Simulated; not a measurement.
Take GaN in the rock salt structure (space group Fm-3m, No. 225; a = 4.219 Å) as the base.

Level of theory: PBEsol, without spin-orbit coupling.

Carriers are added at fixed cell with a uniform background; the Fermi–Dirac width is that of 300 K.

One change was made to it. Results:

The gap between the host's bands rises by 0.13 eV (0.54 eV → 0.67 eV); the Fermi level relative to the doped band's edge (positive inside the band; to 0.05 eV) is +0.15 eV; the gap character stays indirect, K–Γ (52 % along) → X.

Q: Which of these changes matches the shifts?
A) holes 2.0×10^22 cm⁻³
B) electrons 2.0×10^22 cm⁻³
C) electrons 1.5×10^21 cm⁻³
D) electrons 5.0×10^21 cm⁻³
E) holes 5.0×10^21 cm⁻³

A: E, holes 5.0×10^21 cm⁻³. For comparison, the Fermi level from band edge in the other runs: holes 2.0×10^22 cm⁻³ gives +0.40 eV; electrons 2.0×10^22 cm⁻³ gives +3.15 eV; electrons 5.0×10^21 cm⁻³ gives +1.60 eV; electrons 1.5×10^21 cm⁻³ gives +0.80 eV.

Carriers are added with a uniform compensating background; total energy and stress of such cells depend on the potential's zero and are not compared; many-body gap narrowing is missing at this level. No phonon test of stability was made. This is not the structure that GaN has at room temperature and ambient pressure.
